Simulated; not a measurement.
For rock-salt CsCl (model structure), PBE (PAW) gives:

* **lattice parameter a**: 7.075 Å
* **enthalpy of formation**: -2.010 eV/atom

What does r²SCAN (PAW) give for the same quantities?


- lattice constant a: 7.007 Å (drops by 1.0 %)
- formation enthalpy: -2.244 eV/atom (moves by -0.234 eV/atom)

Changes are worked out from the printed values.

Unless a cell is named, each level is at its own relaxed cell (PBE 44.27, r²SCAN 42.99 Å³/atom).

The program's density-functional and Hartree–Fock values are scalar-relativistic unless marked +SOC, with PAW data made under PBE.

A model structure was made by putting elements into a prototype or built by hand; it is no filed structure, need not be a known phase, and can be a saddle point held by its symmetry.
